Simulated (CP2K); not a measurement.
CP2K run on NaCuO2 (C2/m, 4 atoms in the cell): self-consistent single point.

Method: LDA (Pade form), GPW, DZVP-MOLOPT-SR-GTH basis, GTH-PADE potentials (GTH_POTENTIALS) run with CP2K.

```yaml
crystal:
  lattice:
    - [3.43729, 0.00000, 0.00000]
    - [2.36008, 2.49900, 0.00000]
    - [-2.80065, -1.20724, 5.18794]
  atoms:
    - { symbol: Na, position: [0.00000, 0.00000, 0.50000] }
    - { symbol: Cu, position: [0.00000, 0.00000, 0.00000] }
    - { symbol: O, position: [0.56904, 0.56904, 0.22804] }
    - { symbol: O, position: [0.43096, 0.43096, 0.77196] }
```

Reference input (self-consistent single point, DFT PBEsol, GPW, DZVP-MOLOPT-SR-GTH basis, GTH-PBE potentials (GTH_POTENTIALS)): CUTOFF = 950 Ry; REL_CUTOFF = 50 Ry; SMEAR/METHOD = FERMI_DIRAC; ELECTRONIC_TEMPERATURE = 116.05 K; KPOINTS/SCHEME = MONKHORST-PACK 11 11 5; XC_FUNCTIONAL = PBE:PBESOL; Na/BASIS_SET = DZVP-MOLOPT-SR-GTH-q9; Na/POTENTIAL = GTH-PBE-q9; Cu/BASIS_SET = DZVP-MOLOPT-SR-GTH-q11; Cu/POTENTIAL = GTH-PBE-q11; O/BASIS_SET = DZVP-MOLOPT-SR-GTH-q6; O/POTENTIAL = GTH-PBE-q6. This run's input differs from it in these lines:

```diff
@@ -43,6 +43,3 @@
     &XC
-      &XC_FUNCTIONAL
-        &PBE
-          PARAMETRIZATION PBESOL
-        &END PBE
+      &XC_FUNCTIONAL PADE
       &END XC_FUNCTIONAL
@@ -79,3 +76,3 @@
       BASIS_SET DZVP-MOLOPT-SR-GTH-q9
-      POTENTIAL GTH-PBE-q9
+      POTENTIAL GTH-PADE-q9
     &END KIND
@@ -83,3 +80,3 @@
       BASIS_SET DZVP-MOLOPT-SR-GTH-q11
-      POTENTIAL GTH-PBE-q11
+      POTENTIAL GTH-PADE-q11
     &END KIND
@@ -87,3 +84,3 @@
       BASIS_SET DZVP-MOLOPT-SR-GTH-q6
-      POTENTIAL GTH-PBE-q6
+      POTENTIAL GTH-PADE-q6
     &END KIND
```

The program printed (abridged):

```
 SCF WAVEFUNCTION OPTIMIZATION

  Step     Update method      Time    Convergence         Total energy    Change
     1 NoMix/Diag. 0.20E+00      -     1.38371107      -127.9436552073 -1.28E+02
     2 Broy./Diag. 0.20E+00      -     0.38692929      -127.0515154673  8.92E-01
     3 Broy./Diag. 0.20E+00      -     0.32981093      -127.5416389270 -4.90E-01
     4 Broy./Diag. 0.20E+00      -     0.07120131      -127.8315043961 -2.90E-01
     5 Broy./Diag. 0.20E+00      -     0.06610612      -127.8788330166 -4.73E-02
     6 Broy./Diag. 0.20E+00      -     0.00453990      -128.0003527459 -1.22E-01
   [... 10 lines left out ...]
    17 Broy./Diag. 0.20E+00      -     0.00000262      -127.8604786836  1.56E-06
    18 Broy./Diag. 0.20E+00      -     0.00000010      -127.8604781260  5.58E-07
    19 Broy./Diag. 0.20E+00      -     0.00000025      -127.8604782422 -1.16E-07
    20 Broy./Diag. 0.20E+00      -     0.00000005      -127.8604782683 -2.61E-08
  *** SCF run converged in    20 steps ***

  Overlap energy of the core charge distribution:               0.00000030632690
  Self energy of the core charge distribution:               -273.36931477089780
  Core Hamiltonian energy:                                     79.12707300187243
  Hartree energy:                                              87.82947709744293
  Exchange-correlation energy:                                -21.44771390306347
  Electronic entropic energy:                                  -0.00000000000002
  Fermi energy:                                                 0.13465610730167

  Total energy:                                              -127.86047826831903
  Total energy (extrapolated to T->0):                       -127.86047826831901

   [... lines left out ...]

 STRESS| Analytical stress tensor [bar]
 STRESS|                        x                   y                   z
 STRESS|      x       -7.49850886050E+03  -4.75580938893E+03  -5.47151392271E+03
 STRESS|      y       -4.75580938893E+03   1.48541345523E+03  -2.35920700904E+03
 STRESS|      z       -5.47151392271E+03  -2.35920700904E+03  -1.02963543316E+04
 STRESS| 1/3 Trace                                            -5.43648324562E+03
```

The run converged in 20 iterations. Against the reference run the pressure goes from 5.60 to -0.54 GPa, the largest force goes from 0.498 to 0.177 eV/Å and the gap on the mesh goes from 0.553 to 0.477 eV.

The starting cell comes from a database of computed structures (which also holds hypothetical and non-ambient phases and stackings), without a prior relaxation at this level. Its lattice was rescaled by a random factor within 2.5 % of one. Values carry the incompleteness of an atom-centred basis.

Cost on one core of a shared machine: roughly 2 min.
